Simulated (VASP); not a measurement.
# CaF2: band gap against strain

CaF2 (fluorite, Fm-3m, 12.673 Å³/atom and stress up to 0.19 GPa in the relaxed cell, cube axes along x, y and z) under an equal strain ε along x and y, with z held. LDA in VASP (plane waves, PAW), 600 eV, 10×10×10 Γ-centred mesh, Gaussian smearing 0.05 eV; ions are relaxed, or left where forces stay under 0.02 eV/Å, within the symmetry of each cell. Against the start cell, which lies near the measured one, the relaxed cell differs by -6.6 % in volume; the values below rest on it. Gaps are the smallest on the run's k-mesh, which can miss an edge that lies off it, without spin-orbit coupling; in all rows the valence edge lies at about 1.2 Å⁻¹ from Γ and the conduction edge at Γ.

Here s stands for strain and Eg for gap.

| strain (%) | gap (eV) |
|---|---|
| -3.00 | ? |
| -1.50 | 7.47 |
| -1.00 | 7.42 |
| -0.50 | 7.37 |
| 0.00 | 7.32 |

Fit Eg of the 4 rows that show it with a straight line. Means: s -0.75000, Eg 7.395. About the means, the sum of products is -0.12500 and the sum of squares of s is 1.2500; the slope is their ratio. Least squares gives Eg = 7.320 - 0.1000·s. Residuals (row less fit): 0.000, 0.000, 0.000, 0.000; standard error 0.000 (degrees of freedom: 2). The residuals and the standard error vanish only because the gaps are rounded to 0.01 eV. Over these rows the gap moves by about -10 eV per unit strain.

Q: What does the fit predict for Eg at s = -3.00, and how far is the calculated value from it?

A: Eg = 7.320 - 0.1000 × (-3.0) = 7.620 eV. The calculation gives 7.60 eV, about 0.02 eV below the prediction. The row lies outside the fitted rows, so this is an extrapolation. The scatter of the fitted rows lies at the last printed digit.

Rows are the converged runs of the series near zero and its far end, less any whose ions stayed unrelaxed beside relaxed ones; series whose fitted rows scatter by over a few per cent of the range, as at a crossing or softening among them, aren't shown in this form. Most that stay on the fit to the last digits aren't either.
